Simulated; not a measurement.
Start from BaTiO3 in the cubic perovskite structure (space group Pm-3m, No. 221).

```yaml
crystal:
  lattice:
    - [4.01924, 0.00000, 0.00000]
    - [0.00000, 4.01924, 0.00000]
    - [0.00000, 0.00000, 4.01924]
  atoms:
    - { symbol: Ba, position: [0.00000, 0.00000, 0.00000] }
    - { symbol: Ti, position: [0.50000, 0.50000, 0.50000] }
    - { symbol: O, position: [0.50000, 0.00000, 0.50000] }
    - { symbol: O, position: [0.00000, 0.50000, 0.50000] }
    - { symbol: O, position: [0.50000, 0.50000, 0.00000] }
```

Cartesian axes are those of the cell as printed.

Computed with PBE, without spin-orbit coupling.

Strains are applied to the cell and any free atomic positions relax; under biaxial strain the out-of-plane vector relaxes too.

One change was made to it. Results:

```json
[
 {"quantity": "energy relative to the base (free energy F)", "base": "0 meV/atom", "after": "+0.7 meV/atom"},
 {"quantity": "smallest direct gap", "base": "1.90 eV", "after": "1.85 eV"},
 {"quantity": "hole mass", "base": "–", "after": "2.3 mₑ out of plane, 0.97 mₑ in plane (at R)"}
]
```

Q: What was done to the base?
(A) biaxial strain +2.00 %, plane normal [111], relaxed out of plane
(B) biaxial strain +0.50 %, plane normal [111], relaxed out of plane
(C) biaxial strain +1.00 %, plane normal [111], relaxed out of plane
(D) biaxial strain +1.50 %, plane normal [111], relaxed out of plane
(E) biaxial strain +2.50 %, plane normal [111], relaxed out of plane

A: B, biaxial strain +0.50 %, plane normal [111], relaxed out of plane. For comparison, the energy relative to the base in the other runs: biaxial strain +1.00 %, plane normal [111], relaxed out of plane gives +2.9 meV/atom; biaxial strain +1.50 %, plane normal [111], relaxed out of plane gives +6.4 meV/atom; biaxial strain +2.50 %, plane normal [111], relaxed out of plane gives +17 meV/atom; biaxial strain +2.00 %, plane normal [111], relaxed out of plane gives +11 meV/atom.

Effective masses come from finite differences of ±0.01 Å⁻¹. No phonon test of stability was made. All final runs are without spin polarisation. Many cubic perovskites are stable only at high temperature; tilts and polar distortions were not tested. This is not the structure that BaTiO3 has at room temperature and ambient pressure.
